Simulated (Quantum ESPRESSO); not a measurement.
## A self-consistent single point of CrB2 (P6/mmm, 3 atoms in the cell) with Quantum ESPRESSO

Method: PBEsol, PseudoDojo standard norm-conserving (PBESOL) pseudopotentials (plane waves; Quantum ESPRESSO).

Input as run:

```fortran
&control
  calculation = 'scf'
  prefix = 'run'
  outdir = './out'
  pseudo_dir = './'
  tprnfor = .true.
  tstress = .true.
/
&system
  ibrav = 4
  celldm(1) = 5.61248610
  celldm(3) = 1.0336701239
  nat = 3
  ntyp = 2
  ecutwfc = 95
  occupations = 'smearing'
  smearing = 'gaussian'
  degauss = 0.0036749
  nspin = 2
  starting_magnetization(2) = 0.214
/
&electrons
  conv_thr = 1.0d-10
  mixing_beta = 0.4
/
ATOMIC_SPECIES
B     10.8100  B.upf
Cr    51.9961  Cr.upf
ATOMIC_POSITIONS crystal
B     0.33333333    0.66666667    0.50000000
B     0.66666667    0.33333333    0.50000000
Cr    0.00000000    0.00000000    0.00000000
K_POINTS automatic
9 9 7  0 0 0
```

Log, with long lists cut:

```
     G-vector sticks info
     --------------------
     sticks:   dense  smooth     PW     G-vecs:    dense   smooth      PW
     Sum         823     823    253                19697    19697    3223

     bravais-lattice index     =            4
     lattice parameter (alat)  =       5.6125  a.u.
     unit-cell volume          =     158.2626 (a.u.)^3
     number of atoms/cell      =            3
     number of atomic types    =            2
     number of electrons       =        20.00
     number of Kohn-Sham states=           14
     kinetic-energy cutoff     =      95.0000  Ry
     charge density cutoff     =     380.0000  Ry
     scf convergence threshold =      1.0E-10
     mixing beta               =       0.4000
     number of iterations used =            8  plain     mixing
     Exchange-correlation= PBESOL
                           (   1   4  10   8   0   0   0)

     crystal axes: (cart. coord. in units of alat)
               a(1) = (   1.000000   0.000000   0.000000 )
               a(2) = (  -0.500000   0.866025   0.000000 )
               a(3) = (   0.000000   0.000000   1.033670 )

     reciprocal axes: (cart. coord. in units 2 pi/alat)
               b(1) = (  1.000000  0.577350 -0.000000 )
               b(2) = (  0.000000  1.154701  0.000000 )
               b(3) = (  0.000000 -0.000000  0.967427 )

     ./B.upf
     Pseudo is Norm-conserving + core correction, Zval =  3.0
     Using radial grid of 1534 points,  4 beta functions with:

     ./Cr.upf
     Pseudo is Norm-conserving + core correction, Zval = 14.0
     Using radial grid of 1638 points,  6 beta functions with:

     atomic species   valence    mass     pseudopotential
     B                 3.00    10.81000     B ( 1.00)
     Cr               14.00    51.99610     Cr( 1.00)

     Starting magnetic structure
     atomic species   magnetization
     B               0.000
     Cr              0.214

     24 Sym. Ops., with inversion, found

   Cartesian axes

     site n.     atom                  positions (alat units)
         1        B      tau(   1) = (  -0.0000000   0.5773503   0.5168351  )
         2        B      tau(   2) = (   0.5000000   0.2886751   0.5168351  )
         3        Cr     tau(   3) = (   0.0000000   0.0000000   0.0000000  )

     number of k points=    48  Gaussian smearing, width (Ry)=  0.0037
                       cart. coord. in units 2pi/alat
        k(    1) = (   0.0000000   0.0000000   0.0000000), wk =   0.0017637
        k(    2) = (   0.0000000   0.0000000   0.1382038), wk =   0.0035273
        k(    3) = (   0.0000000   0.0000000   0.2764076), wk =   0.0035273
   [... 45 lines left out ...]

     Dense  grid:    19697 G-vectors     FFT dimensions: (  36,  36,  36)

     Initial potential from superposition of free atoms

     starting charge      19.9982, renormalised to      20.0000

     Self-consistent Calculation

     iteration #  1     ecut=    95.00 Ry     beta= 0.40
     Davidson diagonalization with overlap
     ethr =  1.00E-02,  avg # of iterations =  2.1

     total energy              =    -188.86956962 Ry
     estimated scf accuracy    <       2.08998116 Ry

     total magnetization       =     1.27 Bohr mag/cell
     absolute magnetization    =     1.32 Bohr mag/cell

     iteration #  2     ecut=    95.00 Ry     beta= 0.40
     Davidson diagonalization with overlap
     ethr =  1.00E-02,  avg # of iterations =  2.6

     total energy              =    -189.20849867 Ry
     estimated scf accuracy    <       2.48483123 Ry

     total magnetization       =     1.76 Bohr mag/cell
     absolute magnetization    =     2.11 Bohr mag/cell

     iteration #  3     ecut=    95.00 Ry     beta= 0.40
     Davidson diagonalization with overlap
     ethr =  1.00E-02,  avg # of iterations =  1.6

     total energy              =    -189.61952735 Ry
     estimated scf accuracy    <       0.04088491 Ry

     total magnetization       =     1.66 Bohr mag/cell
     absolute magnetization    =     1.81 Bohr mag/cell

   [... 9 blocks of this kind left out ...]

     iteration # 13     ecut=    95.00 Ry     beta= 0.40
     Davidson diagonalization with overlap
     ethr =  2.97E-11,  avg # of iterations =  2.6

     total energy              =    -189.63112577 Ry
     estimated scf accuracy    <          9.0E-10 Ry

     total magnetization       =     1.55 Bohr mag/cell
     absolute magnetization    =     1.69 Bohr mag/cell

     iteration # 14     ecut=    95.00 Ry     beta= 0.40
     Davidson diagonalization with overlap
     ethr =  4.51E-12,  avg # of iterations =  3.4

     Magnetic moment per site  (integrated on atomic sphere of radius R)
     atom   1 (R=0.238)  charge=  1.3282  magn= -0.0210
     atom   2 (R=0.238)  charge=  1.3282  magn= -0.0210
     atom   3 (R=0.320)  charge= 11.8064  magn=  1.4789

     End of self-consistent calculation

 ------ SPIN UP ------------

          k = 0.0000 0.0000 0.0000 (  2483 PWs)   bands (ev):

   -56.0297 -27.5867 -27.4358 -27.4358   1.7375  12.5834  12.5834  12.6756
    13.6922  15.8790  15.8790  18.5431  18.5431  21.7139

          k = 0.0000 0.0000 0.1382 (  2484 PWs)   bands (ev):

   -56.0284 -27.6051 -27.4342 -27.4342   2.0183  11.3394  12.8036  12.8036
    14.4384  15.4950  15.4950  18.1558  18.1558  22.4590

   [... 46 blocks of this kind left out ...]

 ------ SPIN DOWN ----------

          k = 0.0000 0.0000 0.0000 (  2483 PWs)   bands (ev):

   -54.3198 -25.8160 -25.7391 -25.7391   1.8155  13.1818  13.1818  13.7210
    14.0953  17.1501  17.1501  19.4815  19.4815  21.8035

          k = 0.0000 0.0000 0.1382 (  2484 PWs)   bands (ev):

   -54.3184 -25.8364 -25.7373 -25.7373   2.0935  11.7602  13.4131  13.4131
    15.6426  16.6542  16.6542  19.0495  19.0495  22.6618

   [... 46 blocks of this kind left out ...]

     the Fermi energy is    16.5044 ev

!    total energy              =    -189.63112577 Ry
     estimated scf accuracy    <          9.6E-11 Ry
     smearing contrib. (-TS)   =      -0.00020499 Ry
     internal energy E=F+TS    =    -189.63092078 Ry

     The total energy is F=E-TS. E is the sum of the following terms:
     one-electron contribution =     -66.79887204 Ry
     hartree contribution      =      44.76301642 Ry
     xc contribution           =     -31.22907322 Ry
     ewald contribution        =    -136.36599193 Ry

     total magnetization       =     1.55 Bohr mag/cell
     absolute magnetization    =     1.69 Bohr mag/cell

     convergence has been achieved in  14 iterations

     Forces acting on atoms (cartesian axes, Ry/au):

     atom    1 type  1   force =    -0.00000000   -0.00000000    0.00000000
   [... zero for the other atoms too ...]

     Total force =     0.000000     Total SCF correction =     0.000000

          total   stress  (Ry/bohr**3)                   (kbar)     P=      -78.51
  -0.00040792   0.00000000   0.00000000          -60.01        0.00        0.00
   0.00000000  -0.00040792  -0.00000000            0.00      -60.01       -0.00
   0.00000000  -0.00000000  -0.00078534            0.00       -0.00     -115.53

   JOB DONE.
```

The run converged in 14 iterations.

The starting cell comes from a database of published, mostly measured structures (it also holds non-ambient and calculated ones), without a prior relaxation at this level. With one magnetic atom in the cell only a parallel order is possible. With a pressure of about -8 GPa the cell is away from its equilibrium volume at this level.

Cost on one core of a shared machine: roughly 40 s.
